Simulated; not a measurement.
# Response to strain in CdCu2GeSe4

The reference is CdCu₂GeSe₄ (space group I-42m, No. 121; a = 5.730 Å, c = 11.024 Å). Axes: x, y, z lie along a, b, c of the conventional cell.

Strains are applied to the cell and any free atomic positions relax.

Method: PBEsol, PAW, cutoff 420 eV, no SOC.

Notes on the quantities. energy relative to the base: free energy F.

```csv
case,energy relative to the base,largest internal atomic displacement,shortest interatomic distance
base,0 meV/atom,–,2.382 Å
tensor shear ε_xz = +0.80 %,+0.6 meV/atom,0.021 Å,2.380 Å
tensor shear ε_xz = +0.40 %,+0.2 meV/atom,0.011 Å,2.381 Å
tensor shear ε_xz = +1.60 %,+2.4 meV/atom,0.042 Å,2.378 Å
tensor shear ε_xz = +1.20 %,+1.4 meV/atom,0.032 Å,2.379 Å
tensor shear ε_xz = +2.00 %,+3.8 meV/atom,0.047 Å,2.379 Å
```

Stability against distortions was not tested. The final runs are not spin-polarised.
